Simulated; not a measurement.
CdS: element substitutions

The parent structure is CdS in the zinc blende structure (space group F-43m, No. 216; a = 5.927 Å).

Each row replaces one element on all its sites; cell and atoms are relaxed.

Levels (PAW): PBE (420 eV, no spin-orbit coupling); PBEsol (420 eV, no spin-orbit coupling).

The base cell above is that of PBE; each level relaxes its own structures.

| case | band gap, PBE | band gap, PBEsol |
|---|---|---|
| S → Si | zero | zero |
| Cd → Zn | 2.01 eV | 2.09 eV |
| S → Se | 0.50 eV | 0.48 eV |

The two levels differ by less than 0.1 eV. They put the cases in the same order.

No phonon test of stability was made. As relaxed here, CdSi is a hypothetical phase, not in the database extracts checked. The final runs are not spin-polarised.
